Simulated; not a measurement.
```xyz
16
Lattice="4.0439 0.0000 0.0000 -2.0219 3.5021 0.0000 0.0000 0.0000 26.5414" Properties=species:S:1:pos:R:3 pbc="T T T"
Al     0.0000     0.0000     0.0044
As     0.0000     0.0000     2.4919
Al     0.0000     4.6695     3.3195
As     0.0000     4.6695     5.7990
Al     0.0000     2.3347     6.6336
As     0.0000     2.3347     9.1210
Al     0.0000     4.6695     9.9546
As     0.0000     4.6695    12.4411
Al     0.0000     2.3347    13.2751
As     0.0000     2.3347    15.7626
Al     0.0000     4.6695    16.5902
As     0.0000     4.6695    19.0697
Al     0.0000     0.0000    19.9043
As     0.0000     0.0000    22.3917
Al     0.0000     4.6695    23.2253
As     0.0000     4.6695    25.7118
```

The numbers are results of PBE (plane waves to 420 eV, PAW), not measurements. Spin–orbit coupling is left out; PBE gaps are too small against experiment. Its k-point mesh 9×9×2, Fermi–Dirac width 0.01 eV.

Problem. Which polytype is this, and how does it compare with the cubic form?

Solution. AlAs 8H (hchhhchh), stacking ACBCBCAC, hexagonality 75 %, space group P6_3mc (a stacking that need not occur in nature); +4.0 meV/atom against 3C, layer spacing over a = 0.8204 (ideal 0.8165).
